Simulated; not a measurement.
Starting structure for F on the 1x1 (111) surface of fcc Cu, one in a 2x2 cell, started at the site 'hollow Cu-Cu-Cu over Cu at depth 2.1 Å'.

```
CELL_PARAMETERS angstrom
      5.13360     0.00000     0.00000
     -2.56680     4.44582     0.00000
      0.00000     0.00000    25.50000
ATOMIC_POSITIONS crystal
  Cu 0.16667 0.33333 0.37817
  Cu 0.16667 0.83333 0.37817
  Cu 0.66667 0.33333 0.37817
  Cu 0.66667 0.83333 0.37817
  Cu 0.33333 0.16667 0.45940
  Cu 0.33333 0.66667 0.45940
  Cu 0.83333 0.16667 0.45940
  Cu 0.83333 0.66667 0.45940
  Cu 0.00000 0.00000 0.54060
  Cu 0.00000 0.50000 0.54060
  Cu 0.50000 0.00000 0.54060
  Cu 0.50000 0.50000 0.54060
  Cu 0.16667 0.33333 0.62183
  Cu 0.16667 0.83333 0.62183
  Cu 0.66667 0.33333 0.62183
  Cu 0.66667 0.83333 0.62183
  F  0.00000 0.00000 0.67124
```

Computed with PBE (plane waves to 420 eV, PAW).

Slab: 17 atoms, 6.2 Å thick at the start under the adsorbate (thin: gaps and levels are the slab's own); k 9x9x1, smearing 0.1 eV, dipole-corrected; 8 atoms held, the rest relaxed; start symmetry kept, larger cells not searched; no spin, no spin-orbit, no U, no dispersion correction. Held atoms (counted from 1): 1, 2, 3, 4, 5, 6, 7, 8.

**Question.** Which atoms move most when this structure relaxes, how far, and what energy is gained?

**Answer.** the energy falls by 0.29 eV. At the end it is bonded to 3 Cu. In PBE it is, or lies within 0.03 eV of, the lowest of the starts that converged. Moves over a fifth of the largest (Å, atoms counted from 1):

```json
[
 {"atom": "F17", "Δx": "0.00", "Δy": "0.00", "Δz": "0.23"},
 {"atom": "Cu15", "Δx": "0.00", "Δy": "0.00", "Δz": "-0.06"}
]
```

Path of the relaxation:

```json
[
 {"step": "1", "E − E_final (eV)": "0.291", "largest force component (eV/Å)": "2.372"},
 {"step": "2", "E − E_final (eV)": "0.133", "largest force component (eV/Å)": "1.544"},
 {"step": "3", "E − E_final (eV)": "0.005", "largest force component (eV/Å)": "0.246"},
 {"step": "4", "E − E_final (eV)": "0.000", "largest force component (eV/Å)": "0.048"},
 {"step": "5", "E − E_final (eV)": "0.000", "largest force component (eV/Å)": "0.002"}
]
```
